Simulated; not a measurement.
Start from RuSi (space group P2_13, No. 198; a = 4.690 Å). Axes: x, y, z lie along the cube axes.

Modification: biaxial strain +1.30 %, plane normal [110], relaxed out of plane (Cartesian); in-plane vectors clamped, the third vector and the atoms free.

Levels (PAW): PBEsol (420 eV, no SOC); r2SCAN (500 eV, spin-orbit coupling left out).

The geometry is relaxed with PBEsol.

- PBEsol smallest direct gap: 0.31 eV
- PBEsol gap character: indirect, k = (0.200, 0, 0) in the run's primitive reciprocal basis → Γ–A (50 % along)
- PBEsol band gap: 0.16 eV

### Question
How does going to r2SCAN change the smallest direct gap, gap character and band gap?

### Answer
The smallest direct gap goes up by 0.07 eV to 0.38 eV; the gap stays indirect, with the valence edge at the same point (Γ–Z, 40 % along, which is k = (0.200, 0, 0) up to sign) and the conduction edge at k = (0, -1/2, 0.300) in the run's primitive reciprocal basis, which by symmetry lies close to PBEsol's point halfway along Γ–A; the band gap grows by 0.08 eV to 0.24 eV.

Single points use the geometry relaxed with PBEsol. Stability against distortions was not tested. The zero or small gap of RuSi can change with the level of theory. k-point labels follow each cell's own Brillouin zone.
